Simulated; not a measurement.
Reference: ZnO (P6_3mc), PBEsol with spin-orbit coupling, rigid bands (plane waves, PAW); axes and stresses refer to this cell.

```
ZnO
1.0
    3.22997     0.00000     0.00000
   -1.61498     2.79723     0.00000
    0.00000     0.00000     5.21435
Zn O
2 2
Direct
  0.66667   0.33333   0.50068
  0.33333   0.66667   0.00068
  0.66667   0.33333   0.87963
  0.33333   0.66667   0.37963
```

- hole mass along z = 2.8 mₑ
- band gap = 0.69 eV
- Seebeck coefficient, n-type 1e19 cm⁻³ = -92 μV/K

Change: biaxial stress xx = yy = -1 GPa (compression positive). What happens to hole mass along z, band gap, Seebeck coefficient, n-type 1e19 cm⁻³?

hole mass along z moves little, to 2.8 mₑ; band gap moves little, to 0.69 eV; Seebeck coefficient, n-type 1e19 cm⁻³ moves little, to -92 μV/K.

Change: biaxial stress xx = yy = 1 GPa (compression positive). What happens to hole mass along z, band gap, Seebeck coefficient, n-type 1e19 cm⁻³?

hole mass along z moves little, to 2.7 mₑ; band gap moves little, to 0.68 eV; Seebeck coefficient, n-type 1e19 cm⁻³ moves little, to -92 μV/K.

Change: biaxial stress xx = yy = 2 GPa (compression positive). What happens to hole mass along z, band gap, Seebeck coefficient, n-type 1e19 cm⁻³?

hole mass along z drops to 2.7 mₑ; band gap moves little, to 0.67 eV; Seebeck coefficient, n-type 1e19 cm⁻³ moves little, to -92 μV/K.

Change: hydrostatic pressure 2 GPa. What happens to hole mass along z, band gap, Seebeck coefficient, n-type 1e19 cm⁻³?

hole mass along z moves little, to 2.8 mₑ; band gap moves little, to 0.70 eV; Seebeck coefficient, n-type 1e19 cm⁻³ moves little, to -93 μV/K.

Change: hydrostatic pressure 5 GPa. What happens to hole mass along z, band gap, Seebeck coefficient, n-type 1e19 cm⁻³?

hole mass along z moves little, to 2.8 mₑ; band gap rises to 0.73 eV; Seebeck coefficient, n-type 1e19 cm⁻³ increases in size to -95 μV/K.

Change: uniaxial stress zz = -2 GPa (compression positive). What happens to hole mass along z, band gap, Seebeck coefficient, n-type 1e19 cm⁻³?

hole mass along z moves little, to 2.7 mₑ; band gap shrinks to 0.66 eV; Seebeck coefficient, n-type 1e19 cm⁻³ moves little, to -90 μV/K.

Masses are for dilute carriers at 300 K, harmonic means over directions unless an axis is named. Seebeck coefficients are for the stated density at 300 K, with one relaxation time for all states and whether or not that doping can be reached. Stresses and pressures are the targets of the relaxation.  The structure type is held under load, also where the real crystal would transform.
